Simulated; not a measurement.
Start from BaTiO$_{3}$ (space group P4mm, No. 99; a = 3.9851 Å, c = 4.2043 Å). Axes: x, y, z lie along a, b, c of the conventional cell.

(Cell as relaxed with PBE.)

Levels (PAW, earlier PAW set): PBE (420 eV, scalar-relativistic without spin-orbit coupling); PBEsol (420 eV, scalar-relativistic without spin-orbit coupling).

Each level relaxes its own structure.

| base | PBE | PBEsol |
|---|---|---|
| volume per atom | 13.35 Å³ | 12.66 Å³ |
| lattice parameter a | 3.985 Å | 3.955 Å |
| band gap | 1.85 eV | 1.85 eV |

Modification: uniaxial strain ε_yy = −2.96 %, all other strain components held at zero, atoms relaxed at fixed cell.

```tsv
quantity	PBE	PBEsol
largest internal atomic displacement	0.027 Å	…
energy relative to the base (free energy F)	+10 meV/atom	…
stress (xx, yy, zz, yz, xz, xy; compression positive)	(3.47, 8.75, 2.69, 0.00, 0.00, 0.00) GPa	…
```

Problem. Given the PBE results, estimate those of PBEsol.

Solution. 
- largest internal atomic displacement, PBEsol: 0.021 Å
- energy relative to the base (free energy F), PBEsol: +12 meV/atom
- stress (xx, yy, zz, yz, xz, xy; compression positive), PBEsol: (3.68, 10.38, 3.15, 0.00, 0.00, 0.00) GPa

PBE's largest internal atomic displacement lies 0.0067 Å above PBEsol's; PBE's energy relative to the base lies 1.3 meV/atom below PBEsol's. Neither level is exact; PBEsol is the comparison here, not a measurement.

Stability against distortions was not tested. The final runs are not spin-polarised.
